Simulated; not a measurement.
The starting structures come from a database of crystals and need not be the phases stable at ambient conditions.

By PBEsol, the system below comes out a metal.

Number of open channels a spin (the run has no spin polarisation) at the Fermi level over the two-dimensional zone of In$_{2}$Pt (Fm-3m, not sure to be the ambient phase, 3 atoms a cell, 22.0 Å³ an atom, -2 GPa at this level), current along the normal of (111), in fractions of the in-plane reciprocal vectors; no spin-orbit coupling.

The numbers are results of PBEsol (plane waves, PAW), not measurements.

```
|555555005555555500000055|
|555555505555555500000005|
|555555599555555500055000|
|555555999995555550059500|
|055555599995555550005500|
|005595955555959550000000|
|000999555555559990000000|
|555999555555555999555000|
|555599555000055599555555|
|555599555000005559955555|
|555555555000000555555555|
|555555955000000055955555|
|555555555500000055555555|
|555555995550000055599555|
|555555599555000055599555|
|500055599955555555599955|
|000000009995555555599900|
|000000005595955555959550|
|000550005555559999555555|
|500595005555559999955555|
|500055000555555599555555|
|550000000555555550555555|
|555000000555555550055555|
|555550005555555550005555|
```
Scale: ten equal steps from 1 (start of '0') to 3 (end of '9'), in the order '0123456789'; x runs from -0.500 to 0.458, y from -0.500 (bottom) to 0.458 (top).

Problem. The cell's area is 17.80 Å². Estimate the mean number of channels and the conductance per area of one spin.

Solution. Mean 1.87 channels, 0 % of the zone closed; G/A = 3.874 × 10⁻⁵ S × 1.87 / 17.80 Å² = 0.41 × 10¹⁵ S/m².
